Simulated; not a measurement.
# GaN: pressure series

The parent structure is GaN (space group Pnma, No. 62).

```yaml
crystal:
  lattice:
    - [6.06454, 0.00000, 0.00000]
    - [0.00000, 3.29546, 0.00000]
    - [0.00000, 0.00000, 5.40893]
  atoms:
    - { symbol: Ga, position: [0.66788, 0.75000, 0.90225] }
    - { symbol: Ga, position: [0.83212, 0.25000, 0.40225] }
    - { symbol: Ga, position: [0.33212, 0.25000, 0.09775] }
    - { symbol: Ga, position: [0.16788, 0.75000, 0.59775] }
    - { symbol: N, position: [0.32834, 0.75000, 0.89972] }
    - { symbol: N, position: [0.17166, 0.25000, 0.39972] }
    - { symbol: N, position: [0.67166, 0.25000, 0.10028] }
    - { symbol: N, position: [0.82834, 0.75000, 0.60028] }
```

Cell and atoms are relaxed at each pressure.

Level of theory: PBE, scalar-relativistic without spin-orbit coupling.

Candidates:
(a) P = −2 GPa
(b) P = 3 GPa
(c) P = 0.7 GPa

For the base:

| Item | Result |
|---|---|
| Band gap | 1.61 eV |

Problem. Order them by band gap, highest first.

Solution. (b) P = 3 GPa (1.74 eV), (c) P = 0.7 GPa (1.63 eV), (a) P = −2 GPa (1.52 eV)

No symmetry-breaking start was tried, so stability is untested. GaN in this structure type is a model phase that may not exist. This is not the ambient-pressure structure of GaN.
